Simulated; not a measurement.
**Ni2Si, response to strain**

The reference is Ni₂Si (space group Pnma, No. 62; a = 5.021 Å, b = 3.731 Å, c = 7.076 Å; non-magnetic). Axes: x, y, z lie along a, b, c of the conventional cell.

Strains are applied to the cell and any free atomic positions relax; under biaxial strain the out-of-plane vector relaxes too; under stress the whole cell relaxes.

Levels (PAW, earlier PAW set): PBE (420 eV, without spin-orbit coupling); PBEsol (420 eV, no spin-orbit coupling).

The base cell above is that of PBE; each level relaxes its own structures.

| case | shortest interatomic distance, PBE | shortest interatomic distance, PBEsol |
|---|---|---|
| biaxial strain −1.88 %, plane normal [001], relaxed out of plane | 2.304 Å | 2.281 Å |
| uniaxial strain ε_xx = +1.06 % | 2.309 Å | ? |
| uniaxial strain ε_xx = +2.20 % | 2.307 Å | 2.290 Å |
| uniaxial stress, 2 GPa compression along z | 2.294 Å | ? |
| strain tensor (xx, yy, zz, yz, xz, xy) = (+0.37, +0.59, −0.79, −0.27, −0.21, −0.21) % | 2.296 Å | 2.280 Å |

**Question.** What belongs in the blanks?

**Answer.** 
- uniaxial strain ε_xx = +1.06 %, shortest interatomic distance, PBEsol: 2.292 Å
- uniaxial stress, 2 GPa compression along z, shortest interatomic distance, PBEsol: 2.279 Å

PBE lies above PBEsol in every row, by about 0.02 Å. They put the cases in the same order.

Without a gap, meshes like the base's 8×10×6 leave anisotropic stresses uncertain by several tenths of a GPa, and small strain energies with them. Stability under load was not tested beyond the relaxation. Starting moments died away, wholly or in part, for the base; another magnetic solution may exist. The final runs are not spin-polarised.
